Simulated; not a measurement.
rock salt YN, (001) cell, on its own PBE lattice.

```yaml
crystal:
  lattice:
    - [3.46918, 0.00000, 0.00000]
    - [0.00000, 3.46918, 0.00000]
    - [0.00000, 0.00000, 4.90586]
  atoms:
    - { symbol: Y, position: [0.00000, 0.00000, 0.00000] }
    - { symbol: N, position: [0.50000, 0.50000, 0.00000] }
    - { symbol: Y, position: [0.50000, 0.50000, 0.50000] }
    - { symbol: N, position: [0.00000, 0.00000, 0.50000] }
```

Levels used, each named beside its values: PBE (plane waves to 420 eV, PAW); HSE06 (plane waves to 420 eV, PAW). Geometries and values that name no level are of the first. Spin–orbit coupling is left out; PBE gaps are too small against experiment. Its k-point mesh 9×9×6, Fermi–Dirac width 0.01 eV. HSE06 ran on meshes of its own (6×6×4); its edges and gaps are taken over the mesh and over extra points off it, mostly where PBE has its edges.

All levels ran on one geometry.

| level | mesh | gap (eV) | valence edge over the mean potential (eV) | conduction edge (eV) |
|---|---|---|---|---|
| PBE | 9×9×6 | 0.21 | 7.12 | 7.33 |
| HSE06 | 6×6×4 | [?] | [?] | [?] |

Q: Complete the blanks.

A: 
- HSE06, gap (eV): 1.11
- HSE06, valence edge over the mean potential (eV): 6.51
- HSE06, conduction edge (eV): 7.62
